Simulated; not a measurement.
Consider this model of amorphous Si₂₄O₂₄S₂₄.

```xyz
72
Lattice="11.3056 0.0000 0.0000 0.0000 11.3056 0.0000 0.0000 0.0000 11.3056" Properties=species:S:1:pos:R:3 pbc="T T T"
Si     8.1640     4.8806     4.4720
Si     0.5561     8.9451     4.0529
Si    10.7238     6.3248     5.1993
Si     2.2957     2.4830     5.1532
Si     3.4213     3.2002     2.6110
Si     0.9549     5.9585     7.8130
Si     8.0308     2.6433     5.5961
Si     1.8756    10.8213     5.9307
Si     2.8870     9.6778     8.8620
Si     6.8969     6.5169    10.0094
Si     7.9682     0.5362     7.9557
Si     4.7536     1.5609     8.2367
Si     3.0036     7.3318     2.9533
Si     3.6057     6.8596     6.8181
Si     0.8682     4.2231     3.3642
Si     9.7803     0.5227    10.8282
Si     0.5092     2.2210     1.2854
Si     3.2097     4.1167     7.6141
Si     5.9035     0.4743     5.6114
Si     6.3526     3.9115     1.5579
Si     2.0996     7.4575    10.7485
Si     7.3997     9.0797     0.8507
Si     5.0714     7.4408    11.1707
Si    10.1996    10.4850     2.0551
O      1.9867     6.9582     7.0168
O     11.0428     5.7766     6.7204
O      0.1310     3.6729     2.0020
O     10.3338    10.5453     0.4309
O      2.2874     9.0425    10.2778
O      1.9326     1.1333     5.9714
O      4.8697     1.2701     6.6313
O      8.9329     3.3924     4.4225
O     10.9492     9.2117     2.7252
O      1.7248     4.5501     8.1771
O      3.9314     2.9595     8.4917
O      3.3551     2.2348     3.9360
O      6.9857     1.5359     4.9855
O      2.9755     3.5802     6.1114
O      4.9227     3.7217     2.3499
O      4.1310     5.4699     7.5455
O     11.1037     7.8975     5.0379
O      3.6283     6.8794    10.5687
O      9.1421     6.1199     4.9039
O      0.2388     5.5644     3.9987
O      2.0609     8.4734     3.6506
O      0.8988     3.0856     4.5431
O      0.7507    10.3577     4.8392
O      2.4449     4.4908     2.9491
S      2.6464     2.0986     0.9710
S      8.4606     7.4724     0.1800
S      8.0667    10.2593     2.4666
S      6.3073     4.5060    10.8443
S      0.3254     6.7600     9.6833
S      3.8020     9.9176     5.5829
S      1.4666     6.8868     1.3799
S      4.8235    10.8854     4.0227
S      1.1189     9.9708     7.7189
S      4.1189     6.5211     4.7436
S      9.0718    10.5764     9.2670
S      3.6886     0.2243     9.5461
S      4.4794     8.4181     8.0663
S      5.6326     9.7187    11.2935
S      9.4179     1.7395     6.9277
S      0.0982     1.8835    10.4945
S      6.9042     4.3896     6.1278
S      7.0354    10.3532     6.7420
S      6.9949     1.8542     1.5089
S      6.7038     1.9012     9.0143
S      7.5590     5.4047     2.5243
S     10.9647     0.9724     2.8507
S      4.9140     7.3971     2.0609
S      8.7392     2.1900     0.3756
```

Computed with PBE, without spin polarisation, scalar-relativistic without spin-orbit coupling (plane waves to 420 eV, PAW).

Preparation: random packing, a CHGNet melt and quench, and a DFT relaxation. O atoms were pushed apart under 1.9 Å during the dynamics, to hinder bonds among them. The hot cell started wider than the set density and was brought back towards it in steps. It is the lowest in DFT energy of 2 quenches. It is a model cell: composition and starting density were chosen by hand, and all elements were melted together. No dispersion term was used. Its density started from a set value of 2.10 and ended at 2.10 g/cm³. The quench (nominally 400 K/ps over its main leg) was far faster than any real one, so the model tends to hold more defects than a real film. A cell of this size samples the disorder only roughly. The volume was held where the preparation left it, at a PBE pressure of 1.7 GPa. Stress components on the final sampling reach 2.5 GPa.

Cut-offs for bonds: Si-Si 2.60 Å, Si-O 1.90 Å, Si-S 2.53 Å, O-O 1.58 Å, O-S 2.05 Å, S-S 2.46 Å. Two atoms of Si or S that share two O atoms don't count as bonded, nor two that share one unless they lie closer than Si-Si 2.38 Å, Si-S 2.31 Å, S-S 2.25 Å.

**Question.** Give the coordination numbers, mean bond lengths and angles.

**Answer.** 
The mean coordination of Si by O alone is 2.00 (3 with 0, 6 with 1, 8 with 2, 2 with 3, 5 with 4); 46 bonds to S or Si besides (Si-Si counted from both ends) and the mean coordination of O is 2.00 (24 with 2). The mean coordination of S by O is 0.00 (24 with 0); 48 bonds to Si or S besides (S-S counted from both ends) and the mean Si-O bond is 1.639 Å (spread 0.016 Å, 48 counted). The mean Si-S bond is 2.155 Å (spread 0.060 Å, 44 counted) and the mean S-S bond comes out as 2.104 Å (spread 0.003 Å, 2 counted). The mean Si-Si bond comes out as 2.353 Å (spread 0.000 Å, 1 counted) and the bond angle at Si is mean 109.5°, spread 8.8°. The bond angle at O is mean 132.8°, spread 12.5°. The bond angle at S comes out as mean 105.0°, spread 13.3°.

**Question.** Which atoms depart from the most common coordination of their element?

**Answer.** Si10 has 3 (S52 2.26 Å, Si23 2.35 Å, S50 2.35 Å); Si22 has 3 (S50 2.04 Å, S62 2.07 Å, S51 2.11 Å).

**Question.** What Bader charges do the atoms carry, from a run on the zone centre alone?

**Answer.** Means (range): Si +2.80 e (+1.01 to +3.29), O -1.64 e (-1.66 to -1.62), S -1.16 e (-1.31 to -0.64).
```csv
atom,charge (e)
Si1,+2.93
Si2,+3.29
Si3,+3.29
Si4,+3.29
Si5,+3.13
Si6,+3.12
Si7,+2.93
Si8,+2.95
Si9,+2.72
Si10,+1.01
Si11,+2.54
Si12,+2.96
Si13,+2.61
Si14,+2.88
Si15,+3.27
Si16,+2.69
Si17,+2.69
Si18,+3.28
Si19,+2.96
Si20,+2.73
Si21,+2.92
Si22,+2.37
Si23,+1.63
Si24,+2.97
O25,-1.66
O26,-1.63
O27,-1.62
O28,-1.64
O29,-1.62
O30,-1.65
O31,-1.65
O32,-1.63
O33,-1.64
O34,-1.64
O35,-1.63
O36,-1.65
O37,-1.64
O38,-1.66
O39,-1.65
O40,-1.63
O41,-1.64
O42,-1.64
O43,-1.64
O44,-1.65
O45,-1.65
O46,-1.64
O47,-1.64
O48,-1.65
S49,-1.31
S50,-1.14
S51,-1.26
S52,-1.24
S53,-1.31
S54,-0.68
S55,-1.24
S56,-0.65
S57,-1.29
S58,-1.18
S59,-1.27
S60,-1.28
S61,-1.25
S62,-1.16
S63,-1.30
S64,-1.22
S65,-1.31
S66,-1.30
S67,-0.65
S68,-1.29
S69,-1.31
S70,-1.27
S71,-1.27
S72,-0.64
```
